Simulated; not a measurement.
BeTe held on (001) ZnSe takes an in-plane strain of +1.22 % and relaxes by -0.94 % along the normal; a/√2 of the free crystal is 4.005 Å.

These are PBE (plane waves to 420 eV, PAW) values and carry that method's errors. No spin–orbit coupling. Its k-point mesh 8×8×6, Fermi–Dirac width 0.01 eV.

Problem. Find the Poisson ratio that this response implies and the critical thickness by Matthews and Blakeslee for 60° dislocations in a single layer, h = b (1 − ν/4) [ln(h/b) + 1] / [4π f (1 + ν)].

Solution. ε⊥/ε∥ = −2ν/(1 − ν) gives ν = 0.28 (an average over this finite strain). With b = a/√2 = 4.01 Å and f = 0.0122, iteration ends at h ≈ 74 Å. The formula is an equilibrium bound; grown layers often stay strained beyond it.
